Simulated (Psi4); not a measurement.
Psi4 1.11, B3LYP/def2-svp: Si(H)(Cl)(Br)(OMe) (CO[SiH](Cl)Br), 9 atoms. The geometry is a generated start, not checked to be a minimum at this level.

| Item | Result |
|---|---|
| task | gradient |
| method | b3lyp |
| basis | def2-svp |
| memory | 7 GB |
| scf_type | df (default) |
| guess | auto, which took SAD (default) |
| diis_max_vecs | 10 (default) |
| scf_initial_accelerator | adiis (default) |
| e_convergence | 1e-08 (default) |
| d_convergence | 1e-08 (default) |
| basis functions (reference run) | 116 |
| grid points (reference run) | 1624381 |

```xyz
9

Si     1.2580     0.1953     0.2183
Cl     1.4889     1.8940    -0.8390
Br     2.7448    -1.3111    -0.3188
O     -0.0840    -0.5924    -0.1861
C     -1.4333    -0.2273    -0.1359
H      1.3851     0.4682     1.6363
H     -1.9950    -0.9873    -0.6741
H     -1.7719    -0.1871     0.9020
H     -1.5926     0.7476    -0.6027
```
Charge 0, spin multiplicity 1.

Yardstick: the run with dft_radial_points = 200, dft_spherical_points = 974, dft_pruning_scheme = none (default), which is not proven converged either. Single runs; times are not shown.

Settings tried, all else as in the reference:
- dft_radial_points = 99, dft_spherical_points = 590
- dft_radial_points = 75 (default), dft_spherical_points = 302 (default), dft_pruning_scheme = treutler
- dft_radial_points = 50, dft_spherical_points = 194
- dft_radial_points = 99, dft_spherical_points = 590, dft_pruning_scheme = robust
- dft_radial_points = 25, dft_spherical_points = 50
- dft_radial_points = 75 (default), dft_spherical_points = 302 (default), dft_pruning_scheme = robust
- dft_radial_points = 75 (default), dft_spherical_points = 302 (default)
- dft_radial_points = 75 (default), dft_spherical_points = 434
- dft_radial_points = 35, dft_spherical_points = 110
- dft_radial_points = 99, dft_spherical_points = 590, dft_pruning_scheme = treutler
- dft_radial_points = 150, dft_spherical_points = 770

**Question.** Sort the settings: which keep to the reference within 0.10 meV/atom in energy, 1.0 meV/Å in forces (largest component), and which don't?

**Answer.** Within it: dft_radial_points = 150, dft_spherical_points = 770. At the edge (between 0.75 and 1.33 times the tolerance): dft_radial_points = 99, dft_spherical_points = 590, dft_pruning_scheme = robust; dft_radial_points = 99, dft_spherical_points = 590. Outside: dft_radial_points = 75 (default), dft_spherical_points = 434; dft_radial_points = 75 (default), dft_spherical_points = 302 (default); dft_radial_points = 75 (default), dft_spherical_points = 302 (default), dft_pruning_scheme = robust; dft_radial_points = 50, dft_spherical_points = 194; dft_radial_points = 75 (default), dft_spherical_points = 302 (default), dft_pruning_scheme = treutler; dft_radial_points = 99, dft_spherical_points = 590, dft_pruning_scheme = treutler; dft_radial_points = 35, dft_spherical_points = 110; dft_radial_points = 25, dft_spherical_points = 50.

| setting | grid points | energy against the reference | difference in forces (largest component) |
|---|---|---|---|
| the reference | 1624381 | — | — |
| dft_radial_points = 150, dft_spherical_points = 770 | 968148 | +0.0026 meV/atom | 0.70 meV/Å |
| dft_radial_points = 99, dft_spherical_points = 590, dft_pruning_scheme = robust | 342186 | +0.0029 meV/atom | 1.3 meV/Å |
| dft_radial_points = 99, dft_spherical_points = 590 | 491662 | +0.0029 meV/atom | 1.3 meV/Å |
| dft_radial_points = 75 (default), dft_spherical_points = 434 | 274998 | +0.088 meV/atom | 1.8 meV/Å |
| dft_radial_points = 75 (default), dft_spherical_points = 302 (default) | 191648 | +0.035 meV/atom | 5.5 meV/Å |
| dft_radial_points = 75 (default), dft_spherical_points = 302 (default), dft_pruning_scheme = robust | 130930 | +0.034 meV/atom | 5.5 meV/Å |
| dft_radial_points = 50, dft_spherical_points = 194 | 83329 | −0.59 meV/atom | 20 meV/Å |
| dft_radial_points = 75 (default), dft_spherical_points = 302 (default), dft_pruning_scheme = treutler | 104794 | +0.22 meV/atom | 26 meV/Å |
| dft_radial_points = 99, dft_spherical_points = 590, dft_pruning_scheme = treutler | 253842 | +0.24 meV/atom | 28 meV/Å |
| dft_radial_points = 35, dft_spherical_points = 110 | 33205 | −79 meV/atom | 140 meV/Å |
| dft_radial_points = 25, dft_spherical_points = 50 | 10813 | +430 meV/atom | 340 meV/Å |

Total energies are compared; such shifts often cancel in part in energy differences. The gradients leave out the derivatives of the grid weights. The tolerance is a choice made for this comparison.
